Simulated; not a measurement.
Start from SrVO₃ in the cubic perovskite structure (space group Pm-3m, No. 221; a = 3.8417 Å; ferromagnetic). Axes: x, y, z lie along the cube axes.

All numbers come from r2SCAN (PAW, scalar-relativistic without spin-orbit coupling), earlier PAW set.

For the base:

The band gap is zero and the largest site moment is 0.82 μB.

Now apply this change: compressive biaxial strain of 2.53 % in the plane normal to [001], as in epitaxy on a mismatched substrate; the out-of-plane cell vector and the atoms relax.

Task: What does the calculation give for the band gap after the change?

Result: The band gap remains zero.

Task: How does this affect the largest site moment?

Result: The largest site moment is nearly the same (0.82 μB against 0.79 μB).

Task: Predict the new energy relative to the base.

Result: The energy rises by 17 meV/atom.

The magnetic state is the one reached from the starting moments; the real material's order can differ, and small cells can't hold many antiferromagnetic ones. Without a gap, meshes like the base's 12×12×12 leave anisotropic stresses uncertain by several tenths of a GPa, and small strain energies with them. Stability against distortions was not tested. No Hubbard U is applied, and correlation can decide whether such a compound is a metal.
